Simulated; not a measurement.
Worked example: self-consistent single point of a (001) slab of CaF2 (cut from a parent of space group no. 225; 12 atoms in the cell).

Method: BLYP, PAW files made with PBE (plane waves).

```yaml
crystal:
  lattice:
    - [3.90044, 0.00000, 0.00000]
    - [-3.90044, 3.90044, 0.00000]
    - [0.00000, 0.00000, 19.65310]
  atoms:
    - { symbol: Ca, position: [0.96644, 0.97690, 0.47312] }
    - { symbol: Ca, position: [0.95025, 0.47518, 0.32205] }
    - { symbol: Ca, position: [0.03324, 0.00993, 0.74573] }
    - { symbol: Ca, position: [0.98308, 0.50230, 0.60493] }
    - { symbol: F, position: [0.52685, 0.50726, 0.40091] }
    - { symbol: F, position: [0.49933, 0.99934, 0.38778] }
    - { symbol: F, position: [0.55587, 0.02860, 0.24716] }
    - { symbol: F, position: [0.51285, 0.51714, 0.25899] }
    - { symbol: F, position: [0.49159, 0.49276, 0.68082] }
    - { symbol: F, position: [0.50413, 0.00609, 0.67357] }
    - { symbol: F, position: [0.48910, 0.98870, 0.53451] }
    - { symbol: F, position: [0.48728, 0.49581, 0.53009] }
```

Reference input (self-consistent single point, DFT, PBE, plane waves, PAW files): kpoints.mp_grid.grid = 5 4 1; hamiltonian.xc = pbe; hamiltonian.pseudopotentials = {kind: paw} (the program's default PAW files); scf.occupations.method = methfessel_paxton; scf.occupations.width = 0.1 eV; efield.axis = 3; efield.dipole_correction = true. This run's input differs from it in these lines:

Input:
```diff
@@ -22,3 +22,3 @@
 hamiltonian:
-  xc: pbe
+  xc: blyp
   pseudopotentials: { paw: { folder: ./paw }, kind: paw }
```

The program printed (abridged):

```
SCF iter   1: F=—  HF=-13808.721762 eV  |F-HF|=—  |Δ(HF+E_count)|=         —  Δρ=9.40e-2  dr2=5.01e1  ethr=3.10e-3  p=0.008 e·Å  D=4.97e-3 V/Å  ΔV_dip=-0.10 eV  dr2_dipole=3.68e1  V_vac-E_F(+/−)=8.59/8.74 eV  ⟨swp⟩=12.5  Hψ=3592  notcnv=0  defer=1
all-band conjugate gradients solve this SCF's bands
efield: sawtooth ramp at fractional position 0.9464 (placed from the atoms, in the widest stretch of the axis that holds none …
   [... lines left out ...]
WARN: efield: at this solve's end the planar-averaged density reaches 2.93e-3 e/Å³ inside the ramp window [0.8956, 0.0973] (bound 1e-5 e/Å³) …
Error: did not converge after 200 iterations: dr2 = 3.75e-5 (threshold 1.00e-7), under the density mixer `msr1`, which `scf.mixing.algorithm: auto` chose by the deck's other keys (type `scf.mixing.algorithm: msr1` to keep it) — the ungated residual dr2_dipole = 4.72e-5 dominates; raise `scf.max_iter`, which need not help a stalled SCF, or adjust the mixing (`scf.mixing`) or, under a smearing, its width (`scf.occupations.width`, in either direction: another width is another result); for the dipole channel read the iterations' `vacuum_above_fermi` (`V_vac-E_F` on the printed rows): a negative level is charge leaving the slab, and the warning raised when it first went negative [...]
```

The run ended unconverged after 200 iterations. 

The starting cell comes from a database of computed structures (which also holds hypothetical and non-ambient phases and stackings), without a prior relaxation at this level. The slab is cut from that crystal, and its faces are unrelaxed. It is polar: its lower face ends in F and its upper face in Ca, which leaves a dipole along the surface normal. Its atoms were displaced at random.

Cost on one core of a shared machine: roughly 3 min.
